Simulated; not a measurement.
**By hand: formation energy of the neutral Mg_i + V_B in BN (P6₃/mmc)**

We look at the formation energy of the neutral Mg_i + V_B in BN (P6₃/mmc). Reaction: Mg (hcp) + 100 BN (P6₃/mmc) → cell A + B (R-3m).

A: a supercell of 200 sites of BN (P6₃/mmc) with one empty B site amid 3 N; Mg off the lattice sites (4 N at 1.93–2.19 Å); the closest two of these centres are 1.2 Å apart; partly filled levels (a metallic host or states in the gap) with PBE; an odd number of electrons; spin state with PBE: parallel moments, net moment 1.0 μB a cell.

Method: PAW, neutral cells at 0 K with nuclei at rest, on structures from PBE+D3(BJ). The program runs with its PAW set soft_1. Other levels take these structures. The lattices are those relaxed with PBE+D3(BJ), so at other levels the solids can be strained. Larger cells are relaxed from a start prepared with the learned potential CHGNet, on a coarser mesh till forces fall under 0.03 eV/Å, which some starts already meet. A dispersion term (D3(BJ), or D4 for r2SCAN) was computed beside these levels and is taken off wherever the name lacks it. Space groups of crystals are read within 0.01 Å. Spin states are those reached from the starting moments, not proven ground states. Mesh and cell size may move defect energies by 0.1 eV or more. The value holds for the reservoirs listed; other chemical potentials shift it. Cell A has symmetry P3m1 within 0.02 Å and got no random move, so less symmetric positions, which may lie lower, weren't tried.

Total energies of the cells in eV, at zero smearing width. They compare only within one column; the weights balance every element.

| cell | atoms | weight | r2SCAN |
|---|---|---|---|
| A: BN:Mg_i + V_B | 200 | +1 | -56176.93947 |
| B (R-3m) | 12 | +1/12 | -1878.62352 |
| Mg (hcp) | 2 | −1/2 | -3852.80214 |
| BN (P6₃/mmc) | 200 | −1 | -54412.75127 |

r2SCAN: (-56176.93947) + 1/12 × (-1878.62352) − 1/2 × (-3852.80214) − (-54412.75127) = 5.661 eV.

What follows from the r2SCAN value: The value above is the B-rich limit, with B (R-3m) as reservoir. The host forms with -1.38 eV/atom at this level, so before it gives way to its other element Δμ(B) can go down to -1.38 × 2 = -2.76 eV (other compounds may narrow the range). The defect releases 1 B, so the B-poor limit is 5.66 + 1 × (-2.76) = 2.90 eV.
